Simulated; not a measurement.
## (BeTe)2/(ZnS)13 zinc blende (111) superlattice on ZnS

A (111) superlattice of 2 double layers of BeTe and 13 of ZnS (both in the zinc blende type), in-plane lattice that of ZnS; the cell holds Be2Te2Zn13S13.

The numbers are results of PBE (plane waves to 420 eV, PAW), not measurements. Scalar-relativistic, without spin–orbit coupling; with elements this heavy it can move edges by tenths of an eV. Its k-point mesh 9×9×1, Fermi–Dirac width 0.01 eV.

| Quantity | Value |
|---|---|
| period | 47.62 Å |
| in-plane lattice vector | 3.849 Å |
| strain of bulk BeTe held on this lattice, in plane and along the normal | -3.89 %, then +1.57 % |
| PBE gap of the superlattice over the mesh and listed points off it | 0.06 eV |

```xyz
30
Lattice="3.8492 0.0000 0.0000 -1.9246 3.3335 0.0000 0.0000 0.0000 47.6159" Properties=species:S:1:pos:R:3 pbc="T T T"
Be     0.0000     0.0000    -0.2072
Te     0.0000     0.0000     2.2503
Be     0.0000     2.2223     3.1213
Te     0.0000     2.2223     5.5491
Zn     1.9246     1.1112     6.7800
S      1.9246     1.1112     9.1001
Zn     0.0000     0.0000     9.8853
S      0.0000     0.0000    12.2418
Zn     0.0000     2.2223    13.0294
S      0.0000     2.2223    15.3848
Zn     1.9246     1.1112    16.1717
S      1.9246     1.1112    18.5273
Zn     0.0000     0.0000    19.3142
S      0.0000     0.0000    21.6700
Zn     0.0000     2.2223    22.4569
S      0.0000     2.2223    24.8130
Zn     1.9246     1.1112    25.5998
S      1.9246     1.1112    27.9561
Zn     0.0000     0.0000    28.7430
S      0.0000     0.0000    31.0995
Zn     0.0000     2.2223    31.8864
S      0.0000     2.2223    34.2430
Zn     1.9246     1.1112    35.0299
S      1.9246     1.1112    37.3865
Zn     0.0000     0.0000    38.1735
S      0.0000     0.0000    40.5301
Zn     0.0000     2.2223    41.3169
S      0.0000     2.2223    43.6734
Zn     1.9246     1.1112    44.4653
S      1.9246     1.1112    46.8328
```
